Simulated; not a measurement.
## MgSe: response to strain

The reference is MgSe in the rock salt structure (space group Fm-3m, No. 225; a = 5.391 Å). Axes: x, y, z lie along the cube axes.

Strains are applied to the cell and any free atomic positions relax.

Computed with LDA, scalar-relativistic without spin-orbit coupling.

Candidates:
(a) uniaxial strain ε_zz = −0.50 %
(b) uniaxial strain ε_zz = +0.50 %
(c) uniaxial strain ε_zz = +1.50 %

Before the change:

```
Quantity               Value
-------------------  -------
Smallest direct gap  2.60 eV
```

**Question.** Order them by smallest direct gap, lowest first.

**Answer.** (c) uniaxial strain ε_zz = +1.50 % (2.45 eV), (b) uniaxial strain ε_zz = +0.50 % (2.55 eV), (a) uniaxial strain ε_zz = −0.50 % (2.63 eV)

Whether these cells are dynamically stable was not tested.
